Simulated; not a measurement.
**Unnamed-code run on CaCl2 (P2, 6 atoms in the cell): self-consistent single point**

Computed with PBEsol, default PAW files made with PBE (plane waves; the unnamed code).

Input as run:

Unnamed-code input:
```yaml
# CaCl2
crystal:
  lattice:
    - [6.330294, 0.000000, 0.000000]
    - [0.000000, 6.485067, 0.000000]
    - [0.000000, 0.000000, 4.191326]
  atoms:
    - { symbol: Ca, position: [0.500000, 0.500000, 0.511929] }
    - { symbol: Ca, position: [0.000000, 0.000000, 0.000000] }
    - { symbol: Cl, position: [0.781890, 0.175340, 0.500000] }
    - { symbol: Cl, position: [0.218110, 0.824660, 0.500000] }
    - { symbol: Cl, position: [0.281890, 0.324660, 0.000000] }
    - { symbol: Cl, position: [0.718110, 0.675340, 0.000000] }
basis:
  ecutwfc: 30.9 Ry
kpoints:
  mp_grid:
    grid: [3, 3, 5]
hamiltonian:
  xc: pbesol
  pseudopotentials:
    kind: paw
scf:
  occupations:
    method: fixed
output:
  forces: true
  eigenvalues: true
  stress: true
```

The program printed (abridged):

```
WARN dft: RAYON_NUM_THREADS=1 ignored (pool sized by the plan → 1); use --threads N
Pseudopotentials: kind: paw
Pseudopotential: Ca, paw, valence charge 10
Pseudopotential: Cl, paw, valence charge 7
Crystal: 6 atoms, lattice volume = 172.064 Å³
Basis set: ecut = 420.4159175005146 eV, 3343 PW (Γ), exchange–correlation on 90×90×60 points (8 copies of the dense FFT grid, shifted against one another)
Bands: 30, of which v1, the nominal top of the filled ones, is band 24 counted from 1 (23 counted from 0)
Symmetry: 2 space group operations
Space group: P2 (ITA 3), of the structure as read, at distance tolerance 5.6e-5 Å
k-points: 15 of 45 (time reversal used)
PAW frozen core: Ca, regenerated for the run's functional, and the local potential with it
PAW frozen core: Cl, regenerated for the run's functional, and the local potential with it
Initial density: superposition of atomic densities (neutral atoms: chi_scale 0, normalization atom), corrected by the library's trained network
Initial wavefunctions: pseudopotential atomic-orbital guess
Eigensolver: davidson
Functional: x = pbesol(κ = 0.804, μ = 0.12345679012345678), c = pbesol(β = 0.046)
SCF iter   1: F=—  HF=-7845.076552 eV  |F-HF|=—  |Δ(HF+E_count)|=         —  Δρ=3.58e-3  dr2=3.22e-2  ethr=1.77e-3  ⟨swp⟩=6.1  Hψ=1827  notcnv=0  defer=55
all-band conjugate gradients solve this SCF's bands
preconditioner: auto → Resta (q_TF=auto, 2.205 Å⁻¹)
SCF iter   2: F=—  HF=-7845.067842 eV  |F-HF|=—  |Δ(HF+E_count)|=   8.71e-3  Δρ=1.34e-3  dr2=3.72e-3  ethr=6.70e-5  ⟨swp⟩=3.2  Hψ=799  notcnv=0  defer=60
SCF iter   3: F=—  HF=-7845.067474 eV  |F-HF|=—  |Δ(HF+E_count)|=   3.68e-4  Δρ=4.10e-4  dr2=2.05e-4  ethr=7.75e-6  ⟨swp⟩=2.6  Hψ=695  notcnv=0  defer=60
SCF iter   4: F=—  HF=-7845.067619 eV  |F-HF|=—  |Δ(HF+E_count)|=   1.45e-4  Δρ=5.29e-5  dr2=8.11e-6  ethr=4.27e-7  ⟨swp⟩=2.3  Hψ=628  notcnv=0  defer=60
SCF iter   5: F=—  HF=-7845.067622 eV  |F-HF|=—  |Δ(HF+E_count)|=   2.96e-6  Δρ=1.41e-5  dr2=3.51e-7  ethr=1.69e-8  ⟨swp⟩=2.0  Hψ=698  notcnv=0  defer=60
SCF iter   6: F=-7845.067623 eV  HF=-7845.067623 eV  |F-HF|=9.84e-9  |Δ(HF+E_count)|=   9.89e-7  Δρ=2.44e-6  dr2=1.34e-8  ethr=2.08e-10  ⟨swp⟩=14.9  Hψ=3113  notcnv=0
SCF 1 converged in 6 iterations: F = -7845.067623 eV  dr2 = 1.34e-8
SCF converged after 6 iterations
Free energy (F): -7845.067623 eV
Harris-Foulkes:  -7845.067623 eV  (|F-HF|=9.84e-9)
Internal energy: -7845.067623 eV  (E = F + TS)
E sigma→0 (E₀):  -7845.067623 eV
Fermi energy:    1.490774 eV
--- Per-component energies (eV) ---
  E_band       = -443.922908
  E_kinetic    = 1198.092367
  E_local      = -2831.631364  (includes V_loc(G=0)·N_el)
  E_nonlocal   = 244.246125
  E_hartree    = 945.346968
  E_xc         = -695.764401
  E_vxc        = -826.333774  (∫ρ·V_xc dr)
  E_paw        = -4240.922098  (= ΣΔE_a)
  E_vpaw       = -118.991572  (= ΣTr[D̂ρ^β])
  E_aug_tail   = 0.000361  (compensation charges beyond the density's cutoff)
  E_ewald      = -2464.986898
  E_core_change = 0.551317  (= ΣΔE_core)
  E_smearing   = -0.000000  (= −TS)
  E_closure    = -0.000000  (closes the sum)
  Σ components = -7845.067623   (vs F -7845.067623, Δ=0.00e0)
--- Forces (eV/Å), atoms counted from 1 ---
  atom   1  Ca     0.00000000     0.00000000    -0.18306345
  atom   2  Ca    -0.00000000     0.00000000    -0.00291516
  atom   3  Cl     0.04863964    -0.01999247     0.00444691
  atom   4  Cl    -0.04863964     0.01999247     0.00444691
  atom   5  Cl     0.04179649     0.01462229     0.08855924
  atom   6  Cl    -0.04179649    -0.01462229     0.08855924
  max |Σ_I F_I| component: 3.37e-5 eV/Å
--- Stress (GPa, compression-positive) ---
       -1.259738       0.018345       0.000000
        0.018345      -1.242599      -0.000000
        0.000000      -0.000000      -1.531762
  P = ⅓ Tr σ = -1.3447 GPa (-13.447 kbar)
  The stress holds the Pulay correction. Without it, at fixed plane waves, as pw.x and ABINIT print it: P = -1.3459 GPa
--- Band table (eV; the first three rows and the last of 15) ---
  k-point 0: bands = ["-36.7932", "-36.7890", "-17.9398", "-17.9388", "-17.8933", "-17.8914", "-17.8748", "-17.8688", "-11.5410", "-11.1643", "-11.0495", "-11.0356", "-1.2311", "-0.2972", "-0.1984", "0.0829", "0.2897", "0.3231", "0.3389", "0.3667", [...]
  k-point 1: bands = ["-36.7923", "-36.7881", "-17.9292", "-17.9277", "-17.9050", "-17.9002", "-17.8926", "-17.8907", "-11.4434", "-11.1347", "-11.0706", "-11.0593", "-1.0453", "-0.2515", "-0.0448", "-0.0364", "0.0640", "0.1292", "0.4499", "0.5353", [...]
  k-point 2: bands = ["-36.7908", "-36.7867", "-17.9529", "-17.9500", "-17.9107", "-17.9074", "-17.8937", "-17.8910", "-11.2459", "-11.1254", "-11.1037", "-11.0992", "-0.6342", "-0.2762", "-0.2670", "-0.1446", "-0.0170", "0.0929", "0.4181", [...]
  k-point 14: bands = ["-36.7908", "-36.7867", "-17.9588", "-17.9502", "-17.9109", "-17.9011", "-17.8938", "-17.8913", "-11.1922", "-11.1547", "-11.1194", "-11.1067", "-0.7882", "-0.6656", "-0.3300", "-0.2985", "0.1428", "0.2656", "0.3827", [...]
```

The run converged in 6 iterations.

The starting cell comes from a database of computed structures (which also holds hypothetical and non-ambient phases and stackings), without a prior relaxation at this level. Its lattice was rescaled by up to half a per cent. One atom was moved a little off its site on purpose. The unnamed code's pressure includes its estimate of the finite-basis (Pulay) stress.
